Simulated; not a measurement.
We consider NiAs-type CoSb, described by PBE-D4 (plane waves, PAW).

The input as run:

Input:
```yaml
crystal:
  lattice:
    - [1.9174700292, -3.3211555126, 0.0]
    - [1.9174700292, 3.3211555126, 0.0]
    - [0.0, 0.0, 5.1378531095]
  atoms:
    - { symbol: Co, position: [0.0, 0.0, 0.5] }
    - { symbol: Co, position: [0.0, 0.0, 0.0] }
    - { symbol: Sb, position: [0.3333333333, 0.6666666667, 0.25] }
    - { symbol: Sb, position: [0.6666666667, 0.3333333333, 0.75] }
basis:
  ecutwfc: 520
  ecutrho_ratio: 4
  xc_grid: 2
kpoints:
  mp_grid: { grid: [18, 18, 12] }
hamiltonian:
  xc: pbe
  dispersion: d4
  pseudopotentials: { kind: paw }
scf:
  occupations: { method: fermi_dirac, width: 0.05 }
  convergence: { dr2_threshold: 0.0000000004 }
output:
  forces: true
  stress: true
  eigenvalues: true
```

Excerpt of the program's output:

```
Crystal: 4 atoms, lattice volume = 65.438 Å³
Basis set: ecut = 520 eV, 1753 PW (Γ), exchange–correlation on 60×60×80 points (8 copies of the dense FFT grid, shifted against one another)
Bands: 39, of which v1, the nominal top of the filled ones, is band 32 counted from 1 (31 counted from 0)
Symmetry: 24 space group operations
Space group: P63/mmc (ITA 194), of the structure as read, at distance tolerance 4.0e-5 Å
k-points: 259 of 3888
Functional: x = pbe(κ = 0.804, μ = 0.2195149727645171), c = pbe(β = 0.06672455060314922)
SCF iter   1: F=—  HF=-23224.042164 eV  |F-HF|=—  |Δ(HF+E_count)|=         —  Δρ=5.81e-3  dr2=1.51e-2
SCF iter   2: F=—  HF=-23224.040892 eV  |F-HF|=—  |Δ(HF+E_count)|=   1.27e-3  Δρ=2.27e-3  dr2=2.86e-3
  ...
SCF iter   8: F=—  HF=-23224.040608 eV  |F-HF|=—  |Δ(HF+E_count)|=   2.84e-9  Δρ=2.03e-6  dr2=3.74e-9
SCF iter   9: F=-23224.040608 eV  HF=-23224.040608 eV  |F-HF|=2.18e-11  |Δ(HF+E_count)|=  1.27e-10  Δρ=4.92e-7  dr2=1.72e-10
SCF 1 converged in 9 iterations: F = -23224.040608 eV  dr2 = 1.72e-10
SCF converged after 9 iterations
Free energy (F): -23224.040608 eV
Internal energy: -23224.020091 eV  (E = F + TS)
E sigma→0 (E₀):  -23224.030349 eV
Fermi energy:    16.037714 eV
--- Forces (eV/Å), atoms counted from 1 ---
  atom   1  Co     0.00000000     0.00000000     0.00000000
  atom   2  Co     0.00000000    -0.00000000    -0.00000000
  atom   3  Sb     0.00000000    -0.00000000     0.00000000
  atom   4  Sb    -0.00000000     0.00000000    -0.00000000
--- Stress (GPa, compression-positive) ---
       -0.004090      -0.000000      -0.000000
       -0.000000      -0.004090      -0.000000
       -0.000000      -0.000000      -0.006696
  P = ⅓ Tr σ = -0.0050 GPa (-0.050 kbar)
```

Computing time: around 24 core-seconds (rough).
